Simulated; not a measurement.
Consider TiN in the rock salt structure (space group Fm-3m, No. 225; relaxed with 0.1 eV smearing).

```
TiN
1.0
    0.00000     2.12370     2.12370
    2.12370     0.00000     2.12370
    2.12370     2.12370     0.00000
N Ti
1 1
Direct
  0.00000   0.00000   0.00000
  0.50000   0.50000   0.50000
```

Cartesian axes are those of the cell as printed.

The values are results of DFT with PBE, PAW potentials and a 420 eV plane-wave cutoff, without spin-orbit coupling, earlier PAW set, not measurements.

It is then changed as follows: uniaxial strain ε_xx = +3.85 %, all other strain components held at zero; the atoms relax in the strained cell.

Task: Predict the stress tensor and what it implies for the stiffness.

Result: Stress of the strained cell less that of the base (GPa, compression positive):
```
  -17.6     0.0     0.0
    0.0    -4.4     0.0
    0.0     0.0    -4.4
```

Then −Δσ_ii/ε with ε = 0.0385 gives secant stiffness values (nonlinear terms included at this strain): C11 ≈ 457 GPa, C12 ≈ 116 GPa and C13 ≈ 116 GPa.

As a check, the harmonic strain energy −½ V₀ Δσ:ε is 20 meV/atom; the computed energy rise is 22 meV/atom.

Whether these cells are dynamically stable was not tested. All final runs are without spin polarisation.
